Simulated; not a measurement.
For BaF2 (Pnma, No. 62, 12 atoms in the cell; start mp-555585; a measured phase of this formula has another space group), LDA (plane waves, PAW) gives:

| Quantity | Result |
|---|---|
| cohesive energy | 5.99 eV/atom |
| band gap | 7.04 eV |

Q: What does r²SCAN (PAW) give for the same quantities?

A: 
- cohesive energy: 5.43 eV/atom (drops by 0.56 eV/atom)
- band gap: 7.75 eV (rises by 0.71 eV)

Changes are worked out from the printed values.

Unless a cell is named, each level is at its own relaxed cell (LDA 16.57, r²SCAN 17.87 Å³/atom).

Levels without +SOC have no spin–orbit coupling; where heavier elements are present it shifts gaps, mostly down, and can invert bands. Density-functional gaps are differences of (generalised) Kohn–Sham levels.

Caveats: the relaxation could not lower the start's symmetry, so the cell can be a saddle point above a distorted one (LDA, r²SCAN). The program's density-functional and Hartree–Fock values are scalar-relativistic unless marked +SOC, with PAW data made under PBE.

A start named mp-… is a Materials Project structure, which need not be a measured phase.
